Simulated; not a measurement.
Consider the energy of one form of Li over another. The value is E(A) − E(B), in meV per atom.

A: Li (R-3m), 3 atoms in the cell; this is a structure built by hand that this text hasn't matched to a measured one, k-point mesh 22×22×22 on the run's own vectors.
```xyz
3
Lattice="-1.5297 2.6495 0.0000 -3.0594 0.0000 0.0000 -1.5297 0.8832 7.5005" Properties=species:S:1:pos:R:3 pbc="T T T"
Li    -3.0594     3.5326     7.5005
Li    -1.5297     0.8832     2.4998
Li    -4.5890     2.6495     5.0007
```

B: Li (fcc, Fm-3m), 1 atom in the cell; this is a structure built by hand that this text hasn't matched to a measured one, k-point mesh 24×24×24 on the run's own vectors.
```
Li
1.0
    0.00000     2.16500     2.16500
    2.16500     0.00000     2.16500
    2.16500     2.16500     0.00000
Li
1
Direct
  0.00000   0.00000   0.00000
```

All numbers come from an electronic-structure code, plane waves with PAW, the program's default PAW set, cutoff 420 eV. The structures are at rest with PBE. Neutral cells; Fermi-Dirac smearing of at most 0.10 eV in the solids, energies taken to zero width. A dispersion term (D3(BJ), or D4 for r2SCAN) was computed beside these levels and is taken off wherever the name lacks it. Static lattices, no vibrational contributions.

Task: What is the computed value (PBE)?

Result: 0 meV/atom for A less B, too close to call.
